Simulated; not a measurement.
Cell and atoms of liquid or glassy (it is in mid-quench) Si$_{30}$C$_{18}$N$_{16}$: The frame is taken from the quench, at a set temperature of 2392 K (mean kinetic temperature of the ramp that ends there 2987 K), run with the CHGNet potential and a short-range wall. N atoms were pushed apart under 1.9 Å during the dynamics, to hinder bonds among them. The volume is set by the preparation, not predicted. It is a model cell: composition and starting density were chosen by hand, and all elements were melted together. Levels lie close to the Fermi energy in this frame, and no moments were tried. The stretch lasted under a few ps.

```yaml
crystal:
  lattice:
    - [9.44782, 0.00000, 0.00000]
    - [0.00000, 9.44782, 0.00000]
    - [0.00000, 0.00000, 9.44782]
  atoms:
    - { symbol: Si, position: [0.30738, 0.42913, 0.46885] }
    - { symbol: Si, position: [0.80186, 0.01610, 0.38496] }
    - { symbol: Si, position: [0.56891, 0.92537, 0.70561] }
    - { symbol: Si, position: [0.59559, 0.57614, 0.61826] }
    - { symbol: Si, position: [0.10394, 0.59495, 0.02250] }
    - { symbol: Si, position: [0.31457, 0.25709, 0.82510] }
    - { symbol: Si, position: [0.28211, 0.71802, 0.38228] }
    - { symbol: Si, position: [0.32341, 0.85682, 0.90583] }
    - { symbol: Si, position: [0.18080, 0.99622, 0.24012] }
    - { symbol: Si, position: [0.04833, 0.59009, 0.66102] }
    - { symbol: Si, position: [0.19208, 0.19287, 0.52538] }
    - { symbol: Si, position: [0.82937, 0.56317, 0.08038] }
    - { symbol: Si, position: [0.81021, 0.94069, 0.14537] }
    - { symbol: Si, position: [0.93706, 0.38721, 0.71970] }
    - { symbol: Si, position: [0.40471, 0.04505, 0.02721] }
    - { symbol: Si, position: [0.55065, 0.27740, 0.47980] }
    - { symbol: Si, position: [0.93036, 0.33156, 0.44376] }
    - { symbol: Si, position: [0.01832, 0.79653, 0.78985] }
    - { symbol: Si, position: [0.08369, 0.32730, 0.17917] }
    - { symbol: Si, position: [0.94072, 0.29763, 0.00837] }
    - { symbol: Si, position: [0.71351, 0.85000, 0.90739] }
    - { symbol: Si, position: [0.00445, 0.00026, 0.97582] }
    - { symbol: Si, position: [0.37363, 0.68562, 0.75846] }
    - { symbol: Si, position: [0.53215, 0.65515, 0.10046] }
    - { symbol: Si, position: [0.66334, 0.12424, 0.89454] }
    - { symbol: Si, position: [0.85016, 0.08791, 0.61687] }
    - { symbol: Si, position: [0.28018, 0.93913, 0.58201] }
    - { symbol: Si, position: [0.83584, 0.56164, 0.43487] }
    - { symbol: Si, position: [0.18746, 0.80400, 0.13638] }
    - { symbol: Si, position: [0.40296, 0.45773, 0.18735] }
    - { symbol: C, position: [0.34716, 0.85132, 0.23716] }
    - { symbol: C, position: [0.25047, 0.47378, 0.65774] }
    - { symbol: C, position: [0.07827, 0.17075, 0.79716] }
    - { symbol: C, position: [0.81497, 0.43534, 0.89790] }
    - { symbol: C, position: [0.06423, 0.18294, 0.93708] }
    - { symbol: C, position: [0.42931, 0.98176, 0.22526] }
    - { symbol: C, position: [0.76367, 0.81794, 0.31734] }
    - { symbol: C, position: [0.34586, 0.15939, 0.64577] }
    - { symbol: C, position: [0.68706, 0.46407, 0.81259] }
    - { symbol: C, position: [0.29968, 0.59510, 0.93749] }
    - { symbol: C, position: [0.47585, 0.18355, 0.92732] }
    - { symbol: C, position: [0.51270, 0.01375, 0.35354] }
    - { symbol: C, position: [0.64337, 0.36658, 0.67052] }
    - { symbol: C, position: [0.04094, 0.18586, 0.65582] }
    - { symbol: C, position: [0.32097, 0.44426, 0.78561] }
    - { symbol: C, position: [0.61457, 0.10434, 0.39521] }
    - { symbol: C, position: [0.90649, 0.50090, 0.58886] }
    - { symbol: C, position: [0.72804, 0.24300, 0.68440] }
    - { symbol: N, position: [0.40773, 0.83815, 0.66607] }
    - { symbol: N, position: [0.05348, 0.58598, 0.84942] }
    - { symbol: N, position: [0.38482, 0.21350, 0.50555] }
    - { symbol: N, position: [0.72051, 0.71747, 0.39864] }
    - { symbol: N, position: [0.63726, 0.53406, 0.18993] }
    - { symbol: N, position: [0.99124, 0.49697, 0.14804] }
    - { symbol: N, position: [0.07997, 0.77214, 0.62287] }
    - { symbol: N, position: [0.88869, 0.89358, 0.87130] }
    - { symbol: N, position: [0.14635, 0.89429, 0.97345] }
    - { symbol: N, position: [0.37721, 0.49548, 0.01310] }
    - { symbol: N, position: [0.81987, 0.12099, 0.05487] }
    - { symbol: N, position: [0.35428, 0.56302, 0.34358] }
    - { symbol: N, position: [0.12185, 0.36677, 0.36526] }
    - { symbol: N, position: [0.00734, 0.87355, 0.19480] }
    - { symbol: N, position: [0.20190, 0.04427, 0.42478] }
    - { symbol: N, position: [0.62562, 0.60379, 0.80558] }
```

The numbers are results of PBE, scalar-relativistic without spin-orbit coupling (plane waves to 420 eV, PAW), not measurements. Sampling: the zone centre alone; Fermi-Dirac width 0.1 eV; no spin polarisation. One k-point is coarse where levels lie close to the Fermi energy, as here: forces can move by some tenths of an eV/Å on a denser mesh.

### Question
What static pressure (without the ions' kinetic part) does the frame have on this sampling and cutoff?

### Answer
1.00 GPa

### Question
List the forces that the calculation returns.

### Answer

```json
[
 {"atom": "Si1", "Fx": "-0.42", "Fy": "-0.01", "Fz": "-0.99"},
 {"atom": "Si2", "Fx": "-0.73", "Fy": "0.71", "Fz": "-0.35"},
 {"atom": "Si3", "Fx": "1.26", "Fy": "0.69", "Fz": "-0.15"},
 {"atom": "Si4", "Fx": "-0.22", "Fy": "-0.91", "Fz": "0.24"},
 {"atom": "Si5", "Fx": "1.12", "Fy": "0.24", "Fz": "0.50"},
 {"atom": "Si6", "Fx": "3.20", "Fy": "-0.97", "Fz": "-0.77"},
 {"atom": "Si7", "Fx": "-0.55", "Fy": "2.90", "Fz": "0.03"},
 {"atom": "Si8", "Fx": "-1.29", "Fy": "1.22", "Fz": "1.69"},
 {"atom": "Si9", "Fx": "-0.62", "Fy": "5.10", "Fz": "4.04"},
 {"atom": "Si10", "Fx": "5.86", "Fy": "1.43", "Fz": "0.47"},
 {"atom": "Si11", "Fx": "-0.80", "Fy": "-0.29", "Fz": "-0.95"},
 {"atom": "Si12", "Fx": "-2.68", "Fy": "0.22", "Fz": "-0.39"},
 {"atom": "Si13", "Fx": "0.68", "Fy": "0.24", "Fz": "1.38"},
 {"atom": "Si14", "Fx": "-2.15", "Fy": "-5.17", "Fz": "4.13"},
 {"atom": "Si15", "Fx": "0.43", "Fy": "-0.08", "Fz": "2.64"},
 {"atom": "Si16", "Fx": "1.58", "Fy": "1.45", "Fz": "-0.52"},
 {"atom": "Si17", "Fx": "0.89", "Fy": "0.57", "Fz": "-1.06"},
 {"atom": "Si18", "Fx": "1.06", "Fy": "-0.88", "Fz": "1.67"},
 {"atom": "Si19", "Fx": "2.79", "Fy": "0.75", "Fz": "3.02"},
 {"atom": "Si20", "Fx": "-5.93", "Fy": "-0.48", "Fz": "0.53"},
 {"atom": "Si21", "Fx": "-1.69", "Fy": "-0.50", "Fz": "1.25"},
 {"atom": "Si22", "Fx": "-1.92", "Fy": "1.46", "Fz": "1.76"},
 {"atom": "Si23", "Fx": "0.16", "Fy": "-3.86", "Fz": "-0.20"},
 {"atom": "Si24", "Fx": "1.85", "Fy": "0.56", "Fz": "-0.75"},
 {"atom": "Si25", "Fx": "0.14", "Fy": "0.61", "Fz": "0.02"},
 {"atom": "Si26", "Fx": "-0.61", "Fy": "2.09", "Fz": "0.16"},
 {"atom": "Si27", "Fx": "-1.48", "Fy": "1.52", "Fz": "-1.91"},
 {"atom": "Si28", "Fx": "-3.15", "Fy": "1.32", "Fz": "-3.48"},
 {"atom": "Si29", "Fx": "-2.73", "Fy": "-5.21", "Fz": "-1.93"},
 {"atom": "Si30", "Fx": "0.82", "Fy": "-2.25", "Fz": "1.59"},
 {"atom": "C31", "Fx": "-1.30", "Fy": "-0.04", "Fz": "-0.64"},
 {"atom": "C32", "Fx": "-0.46", "Fy": "2.07", "Fz": "-0.66"},
 {"atom": "C33", "Fx": "1.74", "Fy": "-0.56", "Fz": "-1.05"},
 {"atom": "C34", "Fx": "-0.79", "Fy": "-0.53", "Fz": "0.24"},
 {"atom": "C35", "Fx": "1.15", "Fy": "-1.56", "Fz": "-2.14"},
 {"atom": "C36", "Fx": "2.03", "Fy": "-0.54", "Fz": "2.56"},
 {"atom": "C37", "Fx": "-0.90", "Fy": "-0.37", "Fz": "2.12"},
 {"atom": "C38", "Fx": "-1.22", "Fy": "-1.63", "Fz": "-0.23"},
 {"atom": "C39", "Fx": "-0.88", "Fy": "1.64", "Fz": "-0.38"},
 {"atom": "C40", "Fx": "0.61", "Fy": "-4.63", "Fz": "0.17"},
 {"atom": "C41", "Fx": "0.35", "Fy": "0.53", "Fz": "-0.10"},
 {"atom": "C42", "Fx": "-0.73", "Fy": "1.37", "Fz": "-3.92"},
 {"atom": "C43", "Fx": "0.46", "Fy": "-0.71", "Fz": "1.54"},
 {"atom": "C44", "Fx": "-1.55", "Fy": "0.17", "Fz": "0.65"},
 {"atom": "C45", "Fx": "-1.81", "Fy": "0.55", "Fz": "-1.35"},
 {"atom": "C46", "Fx": "0.28", "Fy": "-1.77", "Fz": "0.29"},
 {"atom": "C47", "Fx": "0.06", "Fy": "1.26", "Fz": "-1.04"},
 {"atom": "C48", "Fx": "1.60", "Fy": "-0.23", "Fz": "0.38"},
 {"atom": "N49", "Fx": "2.11", "Fy": "1.23", "Fz": "-0.64"},
 {"atom": "N50", "Fx": "-2.54", "Fy": "2.47", "Fz": "-1.43"},
 {"atom": "N51", "Fx": "-0.27", "Fy": "1.77", "Fz": "1.73"},
 {"atom": "N52", "Fx": "2.34", "Fy": "0.64", "Fz": "-1.38"},
 {"atom": "N53", "Fx": "0.17", "Fy": "0.30", "Fz": "-1.97"},
 {"atom": "N54", "Fx": "0.30", "Fy": "0.91", "Fz": "-1.43"},
 {"atom": "N55", "Fx": "-0.60", "Fy": "0.10", "Fz": "0.74"},
 {"atom": "N56", "Fx": "2.00", "Fy": "0.19", "Fz": "-1.47"},
 {"atom": "N57", "Fx": "2.47", "Fy": "-2.47", "Fz": "-3.09"},
 {"atom": "N58", "Fx": "0.78", "Fy": "3.46", "Fz": "0.76"},
 {"atom": "N59", "Fx": "-0.46", "Fy": "-0.09", "Fz": "-1.95"},
 {"atom": "N60", "Fx": "0.31", "Fy": "-2.07", "Fz": "0.15"},
 {"atom": "N61", "Fx": "-0.07", "Fy": "-1.68", "Fz": "2.92"},
 {"atom": "N62", "Fx": "-0.13", "Fy": "2.30", "Fz": "-0.35"},
 {"atom": "N63", "Fx": "-1.32", "Fy": "-2.01", "Fz": "-0.70"},
 {"atom": "N64", "Fx": "1.38", "Fy": "-2.52", "Fz": "0.02"}
]
```
(forces in eV/Å)
